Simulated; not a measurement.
Levels about the gap of amorphous Ge₄₀O₈₀ (120 atoms in a cell of 1911 Å³, 3.64 g/cm³; zone centre alone, so wide bands show as single levels with stretches between that a denser mesh fills), at the geometry that PBE relaxed, where it gives 0.2 GPa on a denser mesh. The participation number counts the atoms over which a state spreads; weights are charges in smoothed Voronoi cells. The levels come from a single point, so bond lengths are those of that geometry. Method of the levels: r2SCAN, scalar-relativistic without spin-orbit coupling. Sampling: the zone centre alone; Fermi-Dirac width 0.02 eV; no spin polarisation. At PBE the levels at the filled edge of the gap are localised (band-tail or defect states).

A CHGNet melt-quench gave the starting glass, which DFT then relaxed. O atoms were pushed apart under 1.9 Å during the dynamics, to hinder bonds among them. The hot cell started wider than the set density and was brought back towards it in steps. It is the lowest in DFT energy of 4 quenches. It is a model cell: composition and starting density were chosen by hand, and all elements were melted together. No dispersion term was used. Its density started from a set value of 3.90 and ended at 3.64 g/cm³. Cooling (nominally 170 K/ps over its main leg) ran many orders faster than in experiment, which tends to leave more defects and strain. Values belong to this one cell and scatter from quench to quench. The volume was free in the relaxation, at fixed shape. Stress components on the final sampling reach 1.0 GPa. Cycles of charging lowered its energy after that relaxation.

```
E - E(highest filled), eV  filling  participation number        largest on  weight O  weight Ge
-------------------------  -------  --------------------  ----------------  --------  ---------
-0.29                       filled                  26.2   O, 2 neighbours      0.96       0.04
-0.25                       filled                  20.1   O, 2 neighbours      0.96       0.04
-0.22                       filled                  20.3   O, 2 neighbours      0.96       0.04
-0.20                       filled                   7.8   O, 2 neighbours      0.96       0.04
-0.13                       filled                  14.6   O, 2 neighbours      0.96       0.04
-0.11                       filled                   9.7   O, 2 neighbours      0.96       0.04
0.00                        filled                   6.3   O, 2 neighbours      0.96       0.04
3.07                         empty                  69.2  Ge, 4 neighbours      0.61       0.39
4.20                         empty                  32.5  Ge, 4 neighbours      0.59       0.41
4.42                         empty                  51.0  Ge, 4 neighbours      0.60       0.40
4.49                         empty                  45.3  Ge, 4 neighbours      0.60       0.40
4.63                         empty                  62.4  Ge, 4 neighbours      0.61       0.39
4.77                         empty                  36.3  Ge, 4 neighbours      0.59       0.41
4.81                         empty                  67.8  Ge, 4 neighbours      0.60       0.40
```

Most localised among these is the filled level at +0.00 eV, on a O atom, which has 2 neighbours (Ge 1.77 Å, Ge 1.78 Å).
